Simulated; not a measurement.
Base system: ZrS2 in the CdI2 type structure (space group P-3m1, No. 164; a = 3.578 Å, c = 5.540 Å; layered, stacked along the Cartesian z axis).

The same geometry is solved again with PBEsol+SOC.

Levels (PAW): PBEsol+SOC (420 eV, with spin-orbit coupling); PBEsol-D3(BJ) (420 eV, spin-orbit coupling left out).

Base, band edges from the VBM (valence, conduction): K -1.73, 1.97; H -2.22, 2.13; M -1.75, 0.53; L -0.94, 0.29; A -0.66, 1.14; Γ 0.00, 1.22 eV.

Problem. Give the band edges at the high-symmetry points of the new zone, measured from its valence-band maximum.

Solution. 
```
point  valence edge (eV)  conduction edge (eV)
-----  -----------------  --------------------
Γ                   0.00                  1.21
M                  -1.75                  0.52
K                  -1.74                  1.96
A                  -0.63                  1.13
L                  -0.93                  0.29
H                  -2.22                  2.12
```

The gap is 0.29 eV, indirect, Γ → L.

Single points use the geometry relaxed with PBEsol-D3(BJ). The spin-orbit shifts are approximate. No phonon test of stability was made. A zero or small gap of ZrS2 can be the functional's error rather than a property of the material.
